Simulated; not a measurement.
Take ZnInGaO₄ (space group R3m, No. 160) as the base.

```yaml
crystal:
  lattice:
    - [1.67799, 0.96879, 8.70467]
    - [-1.67799, 0.96879, 8.70467]
    - [0.00000, -1.93758, 8.70467]
  atoms:
    - { symbol: In, position: [0.99692, 0.99692, 0.99692] }
    - { symbol: Ga, position: [0.21295, 0.21295, 0.21295] }
    - { symbol: Zn, position: [0.78119, 0.78119, 0.78119] }
    - { symbol: O, position: [0.13648, 0.13648, 0.13648] }
    - { symbol: O, position: [0.87897, 0.87897, 0.87897] }
    - { symbol: O, position: [0.28877, 0.28877, 0.28877] }
    - { symbol: O, position: [0.70472, 0.70472, 0.70472] }
```

Cartesian axes are those of the cell as printed.

Level of theory: PBE, no spin-orbit coupling, earlier PAW set.

It is then changed as follows: tensor shear ε_xy = −2.74 % (engineering shear γ = -0.0548); the atoms relax in the strained cell.

Task: Predict the stress tensor and what it implies for the stiffness.

Result: Stress of the strained cell less that of the base (GPa, compression positive):
```
  -0.15    3.00   -0.50
   3.00    0.27    0.02
  -0.50    0.02   -0.09
```

Then −Δσ/γ with γ = 2ε = -0.0548 gives secant stiffness values (nonlinear terms included at this strain): C66 ≈ 55 GPa.

As a check, the harmonic strain energy −½ V₀ Δσ:ε is 6.2 meV/atom; the computed energy rise is 6.2 meV/atom.

Stability against distortions was not tested.
